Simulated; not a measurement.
Take Co₂C (space group Pnnm, No. 58; a = 4.301 Å, b = 4.314 Å, c = 2.840 Å; non-magnetic) as the base.

Level of theory: PBEsol (PAW; 420 eV plane waves; scalar-relativistic without spin-orbit coupling), earlier PAW set.

For the base:

```
Quantity                    Result
-------------------  -------------
Volume per atom            8.78 Å³
Magnetic state        non-magnetic
Largest site moment         0.0 μB
Space group          Pnnm (No. 58)
```

The change: every C is replaced by Be; the structure is relaxed again.

**Question.** Estimate the effect on the volume per atom, magnetic state, largest site moment and space group.

**Answer.** The volume per atom grows by 0.91 Å³, from 8.78 Å³ to 9.69 Å³; the magnetic state goes from non-magnetic to ferromagnetic; the largest site moment goes from zero to 1.3 μB; the space group changes from Pnnm (No. 58) to Immm (No. 71).

The magnetic state is the one reached from the starting moments; the real material's order can differ, and small cells can't hold many antiferromagnetic ones. The k-mesh was thinned below the usual density for a cell of low symmetry. Stability against distortions was not tested. As relaxed here, BeCo2 is a hypothetical phase, not in the database extracts checked. Starting moments died away, wholly or in part, for the base; another magnetic solution may exist. Spin-polarised in the final run: BeCo2; the other runs are not.
